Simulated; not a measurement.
# A short convergence ladder for CdF₂ (I4mm, 3 atoms in the cell)

```
CdF2
1.0
    0.00000     2.68691     2.68691
    2.68691     0.00000     2.68691
    2.68691     2.68691     0.00000
Cd F
1 2
Direct
  0.00930   0.00930   0.99070
  0.25000   0.25000   0.25000
  0.75000   0.75000   0.75000
```

Base method: PBEsol, PAW files made with PBE (plane waves).

Base settings: basis.ecutwfc = 420 eV; kpoints.mp_grid.grid = 8 8 8; hamiltonian.xc = pbesol; hamiltonian.pseudopotentials = {kind: paw} (the program's default PAW files); scf.occupations.method = fermi_dirac; scf.occupations.width = 0.02 eV.

**The width of Fermi-Dirac smearing**

The mesh stays at the base's, so the ladder's end is converged at best in this setting alone.

Only quantities that move along the ladder and can be compared are tabulated.

```csv
scf.occupations.width,free energy less the last step's (meV/atom),pressure (GPa)
1 eV,-94.58,3.97
0.5 eV,-4.26,0.99
0.2 eV,-0.01,0.76
0.1 eV,0.00,0.76
```

Widest scf.occupations.width that holds the pressure within 0.1 GPa of the last step, with all finer ones: 0.2 eV; the step before is off by 0.23 GPa.

Widest scf.occupations.width that holds the free energy within 0.5 meV/atom of the last step, with all finer ones: 0.2 eV; the step before is off by 4.3 meV/atom.

On the base run: the starting cell has typed, rounded lattice constants, without a prior relaxation at this level. Its lattice was rescaled by up to half a per cent. One atom was moved a little off its site on purpose. The program's pressure includes its estimate of the finite-basis (Pulay) stress.

Keys are those of the program.
